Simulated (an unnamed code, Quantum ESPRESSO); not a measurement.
A Quantum ESPRESSO input for a relaxation of cell and atoms of HfO₂ (Fm-3m, 3 atoms in the cell) (DFT, PBE, plane waves, PseudoDojo standard norm-conserving (PBE) pseudopotentials):

```fortran
&CONTROL
 calculation = 'vc-relax'
 prefix = 'scf'
 outdir = './tmp'
 pseudo_dir = './'
/
&SYSTEM
 ibrav = 0
 nat = 3
 ntyp = 2
 ecutwfc = 85
 occupations = 'fixed'
 nbnd = 20
/
&ELECTRONS
 conv_thr = 1e-10
/
&IONS
/
&CELL
/
ATOMIC_SPECIES
Hf   178.4900  Hf.upf
O     15.9990  O.upf
CELL_PARAMETERS {bohr}
   0.0000000000     4.6724461089     4.6724461089
   4.6724461089     0.0000000000     4.6724461089
   4.6724461089     4.6724461089     0.0000000000
ATOMIC_POSITIONS {crystal}
Hf    0.0000000000    0.0000000000    0.0000000000
O     0.7500000000    0.7500000000    0.7500000000
O     0.2500000000    0.2500000000    0.2500000000
K_POINTS {automatic}
12 12 12  0 0 0
```

### Question
Give the unnamed-code input for the same structure, mesh, smearing and functional.

### Answer
This is the input that was run; spellings and numerical settings could be chosen otherwise.

Unnamed-code input:
```yaml
crystal:
  lattice:
    - [0.00000000, 2.47255200, 2.47255200]
    - [2.47255200, 0.00000000, 2.47255200]
    - [2.47255200, 2.47255200, 0.00000000]
  atoms:
    - { symbol: Hf, position_ang: [0.00000000, 0.00000000, 0.00000000] }
    - { symbol: O, position_ang: [3.70882800, 3.70882800, 3.70882800] }
    - { symbol: O, position_ang: [1.23627600, 1.23627600, 1.23627600] }
kpoints:
  mp_grid:
    grid: [12, 12, 12]
hamiltonian:
  xc: pbe
  pseudopotentials:
    paw: { folder: ./paw }
    kind: paw
scf:
  occupations:
    method: fixed
relax:
  cell: {}
output:
  forces: true
  eigenvalues: true
  stress: true
```

Basis, cutoffs, solver keys and any potentials are the target program's own. This input uses DFT, PBE, plane waves, PAW files.

The starting cell comes from a database of computed structures (which also holds hypothetical and non-ambient phases and stackings), without a prior relaxation at this level. Its lattice was rescaled by a random factor within 2.5 % of one.
